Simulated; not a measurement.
What each level gives and costs: BeBr₂ (Ibam, 6 atoms in the cell)

```
CELL_PARAMETERS angstrom
     -2.90125     5.35407     2.81233
      2.90125    -5.35407     2.81233
      2.90125     5.35407    -2.81233
ATOMIC_POSITIONS crystal
  Be 0.25000 0.25000 0.00000
  Be 0.75000 0.75000 0.00000
  Br 0.11339 0.20952 0.32291
  Br 0.88661 0.79048 0.67709
  Br 0.38661 0.70952 0.09613
  Br 0.61339 0.29048 0.90387
```

Program: an electronic-structure code, default PAW files made with PBE; each row names its functional.

Base settings: basis.ecutwfc = 420 eV; kpoints.mp_grid.grid = 3 3 3; hamiltonian.xc = hse06; hamiltonian.pseudopotentials = {kind: paw} (the program's default PAW files); scf.occupations.method = fixed.

Differences are taken from HSE06, a reference of convenience: it is no measurement, and no ranking of the functionals follows.

Core times come from one kind of shared machine and are given to one figure; runs under 30 s give none.

The starting cell comes from a database of computed structures (which also holds hypothetical and non-ambient phases and stackings), without a prior relaxation at this level. Its lattice was rescaled by a random factor within 2.5 % of one. The program's pressure includes its estimate of the finite-basis (Pulay) stress.

```
level   gap on the mesh less reference (eV)  pressure less reference (GPa)  largest difference in the force on any atom (eV/Å)  core time / reference (rough)
------  -----------------------------------  -----------------------------  --------------------------------------------------  -----------------------------
PBEsol                               -1.383                          -0.34                                               0.063                              –
PBE0                                  0.727                           0.01                                               0.004                            0.7
HSE06                                 0.000                           0.00                                               0.000                              1
```

Keys are those of the program.
